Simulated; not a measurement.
Ni on the Al site in NiAl (Pm-3m) (start: the Al site; 54-site cell, 4×4×4 shifted sampling), Ni-rich (Δμ(Al) = -1.02 eV, Δμ(Ni) = -0.29 eV, bounded by Al3Ni5 (Cmmm); only phases computed here count, gases as isolated molecules at 0 K). All values below come from PBE, PAW (plane waves to 420 eV). In charge state 0 (not spin-polarised) the formation energy is 0.45 eV. The crystal has 4.13 × 10^22 Al sites per cm³.

Question: Estimate the equilibrium concentration at 1100 K in the dilute limit, leaving out vibrational entropy and degeneracy.

Answer: kT = 0.0948 eV; c = N exp(−E_f / kT) = 4.13 × 10^22 × exp(−4.7) ≈ 4 × 10^20 cm^-3. An error of 0.2 eV in E_f moves this by a factor of 8.
